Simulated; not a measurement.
Consider a (110) superlattice of 7 layers of GaSb and 7 of InP (both in the zinc blende type), in-plane lattice that of InP; the cell holds Ga7Sb7In7P7.

Method: PBE (plane waves to 420 eV, PAW). Spin–orbit coupling is left out. Its k-point mesh 7×5×1, Fermi–Dirac width 0.01 eV.

**Question.** Predict its period.

**Answer.** The period comes out as 30.53 Å and the shorter in-plane lattice vector is 4.215 Å. The strain of bulk GaSb held on this lattice, in plane and along the normal is -4.09 and -4.17 %, then +2.89 %. The two in-plane strains differ only because the relaxed InP cell came out slightly off cubic, a numerical artefact; zinc blende InP is cubic, and on it they would be equal.
